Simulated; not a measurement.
H interstitial started at a bond centre in diamond (the name describes the start): one set of geometries, relaxed with PBE, evaluated (PAW, plane waves to 420 eV, 500 eV under r2SCAN) with r2SCAN, HSE06.

Details: 216-site cell; Γ-point k-points; start: bond centre of C and C, 1.55 Å; charged states image-corrected; energies good to tenths of an eV; flagged in the runs: zone-centre sampling.

```json
[
 {"quantity": "host gap (eV)", "r2SCAN": "4.34", "HSE06": "[?]"},
 {"quantity": "ε(+1/0) above the VBM (eV)", "r2SCAN": "0.94", "HSE06": "[?]"},
 {"quantity": "ε(0/−1) above the VBM (eV)", "r2SCAN": "3.35", "HSE06": "[?]"},
 {"quantity": "neutral formation energy against H2 molecule (eV)", "r2SCAN": "4.81", "HSE06": "[?]"},
 {"quantity": "largest moment on one atom at charge 0 (μB)", "r2SCAN": "0.14", "HSE06": "[?]"}
]
```

Problem. Given the lower rungs, what does HSE06 give?

Solution. 
- host gap (eV), HSE06: 5.29
- ε(+1/0) above the VBM (eV), HSE06: 1.43
- ε(0/−1) above the VBM (eV), HSE06: 3.76
- neutral formation energy against H2 molecule (eV), HSE06: 4.84
- largest moment on one atom at charge 0 (μB), HSE06: 0.13

The program is a first-principles code.
